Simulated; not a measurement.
Consider a periodic stack without vacuum, wurtzite AlN (0 0 1) on cubic SrTiO3 (1 1 1) (film strained to the substrate, faces as cut): substrate slab Sr6O18Ti5, film Al18N18, surface cells [[-1, 1], [-1, 0]] and [[-1, 1], [-2, -1]], film strained by +2.7 and +2.7 %, faces OSr/OSr and Al/N as cut (like faces can put a slab off its formula). Its start:

```
CELL_PARAMETERS angstrom
      5.56721     0.00089     0.05396
      2.78470     4.81818    -0.16528
      0.75704    -2.02249    31.71455
ATOMIC_POSITIONS crystal
  Sr 0.78521 0.70405 0.01088
  O  0.15388 0.31561 0.04070
  O  0.35914 0.74845 0.04157
  O  0.78826 0.11311 0.04144
  Sr 0.40355 0.42989 0.09375
  Ti 0.08764 0.07731 0.06756
  O  0.94331 0.89420 0.11868
  O  0.83233 0.45033 0.11832
  O  0.38617 0.00720 0.11863
  Sr 0.02062 0.15854 0.17693
  Ti 0.70790 0.79910 0.14269
  O  0.46728 0.71390 0.19523
  O  0.55223 0.17405 0.19640
  O  0.00892 0.62779 0.19570
  Sr 0.64249 0.87980 0.25340
  Ti 0.32795 0.52548 0.22042
  O  0.17357 0.35338 0.27510
  O  0.09044 0.89638 0.27136
  O  0.63568 0.44541 0.27433
  Sr 0.26589 0.60121 0.33077
  Ti 0.95371 0.23705 0.29901
  O  0.71656 0.16990 0.34811
  O  0.82324 0.61749 0.36204
  O  0.24984 0.05593 0.35170
  Sr 0.89467 0.30016 0.41474
  Ti 0.57246 0.98391 0.37351
  O  0.51578 0.53542 0.47997
  O  0.50578 0.12831 0.42901
  O  0.04858 0.56014 0.47925
  Al 0.70319 0.69164 0.50224
  Al 0.40872 0.25953 0.48769
  Al 0.14369 0.84773 0.49370
  Al 0.04321 0.65147 0.57511
  Al 0.70323 0.31733 0.57258
  Al 0.36310 0.99972 0.57474
  N  0.71121 0.64993 0.55907
  N  0.37995 0.31066 0.55304
  N  0.05265 0.96510 0.55375
  N  0.00667 0.69675 0.63476
  N  0.67222 0.36042 0.63318
  N  0.33341 0.03522 0.63447
  Al 0.66040 0.70926 0.65211
  Al 0.32915 0.37735 0.65319
  Al 0.99267 0.04462 0.65308
  Al 0.95087 0.76382 0.73145
  Al 0.61908 0.43258 0.73174
  Al 0.28265 0.10047 0.73138
  N  0.62671 0.75271 0.71243
  N  0.29617 0.41938 0.71300
  N  0.96010 0.08584 0.71295
  N  0.91824 0.80293 0.79151
  N  0.58897 0.47458 0.79169
  N  0.24575 0.14657 0.79133
  Al 0.56575 0.82966 0.80997
  Al 0.24904 0.48697 0.81068
  Al 0.90800 0.14613 0.81055
  Al 0.85965 0.84070 0.88812
  Al 0.56689 0.54598 0.88807
  Al 0.14977 0.25640 0.89022
  N  0.50688 0.89777 0.86949
  N  0.23507 0.53175 0.87083
  N  0.87173 0.16942 0.87053
  N  0.11555 0.90902 0.96725
  N  0.82624 0.58569 0.92502
  N  0.19318 0.04277 0.95532
```

The start was prepared with a machine-learned potential and 26 earlier steps of this PBE relaxation, so it is already close to the end. Two N atoms at the film's N face have paired as an N₂ molecule in it. The result is one local minimum, with the in-plane cell held and forces under 0.04 eV/Å; the film can end far from its bulk form.

Calculation: PBE (plane waves to 420 eV, PAW). Spin–orbit coupling is left out; the runs are not spin-polarised; PBE gaps are too small against experiment. Its k-point mesh 5×5×1, Fermi–Dirac width 0.05 eV.

Problem. Predict the relaxed stack's period, the gaps between the outermost planes at its two interfaces and the contacts across them.

Solution. The period comes out as 31.70 Å, the gaps between the outermost planes at the two interfaces is 0.22 and 1.36 Å and the Al–O contacts across the interfaces within 1.22 times the sum of covalent radii comes out as 7, mean 1.88 Å. The Al–Sr contacts across the interfaces within 1.22 times the sum of covalent radii is 4, mean 3.51 Å. The N–Sr contacts across the interfaces within 1.22 times the sum of covalent radii comes out as 2, mean 2.84 Å.
